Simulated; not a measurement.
H interstitial in diamond

Calculation: PBE, PAW (plane waves to 420 eV). A 2×2×2 supercell of 64 sites was used; the energies come from a 2×2×2 shifted sampling of its zone. Site at the start: void with 4C nearest. Energies of charged states are corrected for periodic images (point charge plus alignment at distant sites). Dielectric constants: PBE linear response of the host. Host gap at this level: 4.13 eV. Finite-size and sampling errors can reach tenths of an eV here. Levels are measured in PBE's own, too narrow, gap. Spin–orbit coupling is left out. Each state is the lowest found from its start.

Formation energies E_f are given with the Fermi level at the valence-band maximum. Chemical conditions: impurity bounded by its compound with the host (Δμ(H) = -0.35 eV, bounded by CH4 molecule; only phases computed here count, gases as isolated molecules at 0 K). Reference phases: H: H2 molecule in a box.

The name describes the start; the neighbours show where the added atom ended.

```
charge         moment (μB)  point group  largest move off a lattice site (Å)  neighbours of the added atom at the end (Å)  image correction with alignment (eV)  E_f, impurity bounded by its compound with the host (eV)
------  ------------------  -----------  -----------------------------------  -------------------------------------------  ------------------------------------  --------------------------------------------------------
+1      not spin-polarised           C2                                 0.24               C 1.15, C 1.15, C 1.72, C 1.73                                  0.46                                                      4.22
0                      1.0          D3d                                 0.36                               C 1.13, C 1.13                                  0.00                                                      5.31
−1      not spin-polarised          D3d                                 0.39                               C 1.16, C 1.16                                  0.35                                                      8.48
```

Point groups are those of the whole cell at tolerances of 0.03 and 0.1 Å ("near" where only the looser one holds); none is given for unsettled states.

No other site or start that was run ended lower by more than 0.1 eV.

Transition levels above the valence-band maximum: ε(+1/0) = 1.09 eV; ε(0/−1) = 3.17 eV. On the lower envelope of the bound states, inside the gap: (+1/0) at 1.09 eV; (0/−1) at 3.17 eV.

Flagged in the runs: a strain field that reaches the edge of the cell.
